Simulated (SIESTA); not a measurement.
## Refining one setting for Ti5Te4 (I4/m, 9 atoms in the cell)

```cif
data_Te8Ti10
_chemical_formula_sum 'Ti10 Te8'
_space_group_name_H-M_alt 'I4/m'
_space_group_IT_number 87
_space_group_name_Hall '-I 4'
_cell_length_a 10.19785
_cell_length_b 10.19785
_cell_length_c 3.75797
_cell_angle_alpha 90.000
_cell_angle_beta 90.000
_cell_angle_gamma 90.000
loop_
_atom_site_label
_atom_site_type_symbol
_atom_site_symmetry_multiplicity
_atom_site_Wyckoff_symbol
_atom_site_fract_x
_atom_site_fract_y
_atom_site_fract_z
_atom_site_occupancy
Ti1 Ti 2 a 0.00000 0.00000 0.00000 1
Ti2 Ti 8 h 0.37903 0.31387 0.00000 1
Te1 Te 8 h 0.27784 0.06008 0.00000 1
```
(The calculation used a cell of 9 atoms; values per cell refer to that cell.)

Computed with GGA PBEsol, numerical atomic orbitals DZP, PseudoDojo PBEsol standard norm-conserving potentials (rewritten from UPF to PSML) run with SIESTA.

The starting cell comes from a database of computed structures (which also holds hypothetical and non-ambient phases and stackings), without a prior relaxation at this level. Spin polarisation is off, so a magnetic state, if there is one, cannot be reached. Values carry the incompleteness of an atom-centred basis. In the base run, with a pressure of about -4 GPa the cell is away from its equilibrium volume at this level.

Held fixed: XC.functional = GGA; XC.authors = PBEsol; potentials = PseudoDojo PBEsol standard; PAO.BasisSize = DZP; PAO.EnergyShift = 0.01 Ry; kgrid.MonkhorstPack = 7 7 7; OccupationFunction = FD; ElectronicTemperature = 1160.45 K; MaxSCFIterations = 150; SCF.Mixer.Method = Pulay; SCF.Mixer.Weight = 0.1; SCF.Mixer.History = 6; SCF.DM.Tolerance = 1.0E-05.

ΔF is the free energy per atom less that of the last row (600 Ry).

| MeshCutoff | ΔF (meV/atom) | pressure (GPa) | largest force (eV/Å) | iterations |
|---|---|---|---|---|
| 210 Ry | -6.1 | -3.56 | 0.172 | 18 |
| 240 Ry | -3.1 | -3.60 | 0.172 | 20 |
| 270 Ry | -3.1 | -3.60 | 0.172 | 20 |
| 300 Ry | -1.54 | -3.62 | 0.172 | 20 |
| 345 Ry | -0.62 | -3.64 | 0.172 | 19 |
| 390 Ry | -0.64 | -3.63 | 0.172 | 20 |
| 450 Ry | -0.33 | -3.64 | 0.171 | 19 |
| 525 Ry | -0.19 | -3.64 | 0.172 | 20 |
| 600 Ry | 0.00 | -3.64 | 0.172 | 19 |

Largest force within 0.02 eV/Å of the last row: from MeshCutoff = 210 Ry on, the coarsest one. The value it settles on is 0.172 eV/Å at this level of theory and with the other settings as held.

Left out of this page: 3 runs of the series unsound by tests on forces, stress, charge or solver warnings.
